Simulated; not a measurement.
This concerns the energy of one form of C over another. The value is E(A) − E(B), in meV per atom.

A: C (P-62c), 28 atoms in the cell; this is a structure built by hand that this text hasn't matched to a measured one, k-point mesh 6×6×5 on the run's own vectors.
```
CELL_PARAMETERS angstrom
      6.52074     0.00000     0.00000
     -3.26037     5.64713     0.00000
      0.00000     0.00000     6.86387
ATOMIC_POSITIONS crystal
  C  0.00000 0.00000 0.25000
  C  0.19040 0.23810 0.25000
  C  0.14283 0.42855 0.25000
  C  0.33333 0.66667 0.25000
  C  0.28572 0.85717 0.25000
  C  0.47624 0.09527 0.25000
  C  0.42858 0.28580 0.25000
  C  0.61903 0.52376 0.25000
  C  0.57145 0.71428 0.25000
  C  0.76190 0.95231 0.25000
  C  0.71420 0.14278 0.25000
  C  0.90473 0.38097 0.25000
  C  0.85722 0.57142 0.25000
  C  0.04769 0.80960 0.25000
  C  0.14278 0.71420 0.75000
  C  0.38097 0.90473 0.75000
  C  0.42855 0.14283 0.75000
  C  0.66667 0.33333 0.75000
  C  0.71428 0.57145 0.75000
  C  0.95231 0.76190 0.75000
  C  0.00000 0.00000 0.75000
  C  0.23810 0.19040 0.75000
  C  0.28580 0.42858 0.75000
  C  0.52376 0.61903 0.75000
  C  0.57142 0.85722 0.75000
  C  0.80960 0.04769 0.75000
  C  0.85717 0.28572 0.75000
  C  0.09527 0.47624 0.75000
```

B: C (graphite, P6₃/mmc), 4 atoms in the cell, k-point mesh 18×18×6 on the run's own vectors.
```
C
1.0
    2.46499     0.00000     0.00000
   -1.23250     2.13474     0.00000
    0.00000     0.00000     6.74191
C
4
Direct
  0.00000   0.00000   0.25000
  0.00000   0.00000   0.75000
  0.33333   0.66667   0.25000
  0.66667   0.33333   0.75000
```

Plane-wave PAW calculations with the program, its default PAW set, cutoff 420 eV, 500 eV for r2SCAN. The structures are at rest with PBE+D3(BJ); other levels are single points on them. Neutral cells; Fermi-Dirac smearing of at most 0.05 eV in the solids, energies taken to zero width. The lattices are those relaxed with PBE+D3(BJ), so at other levels the solids can be strained, which adds to the spread. Larger cells are relaxed from a start prepared with the learned potential CHGNet, on a coarser mesh till forces fall under 0.03 eV/Å, which some starts already meet. A dispersion term (D3(BJ), or D4 for r2SCAN) was computed beside these levels and is taken off wherever the name lacks it. No zero-point or thermal terms. Cells are local rest points, mostly with their start's symmetry.

Task: What value does r2SCAN give?

Result: 3 meV/atom for A less B, too close to call.

Task: List the value at the remaining levels and say how far they part.

Result: 
```csv
Method,value (meV/atom),less r2SCAN
PBE,1,-2
r2SCAN+D4,4,1
```

The levels span only 3 meV/atom, too little to tell them apart.
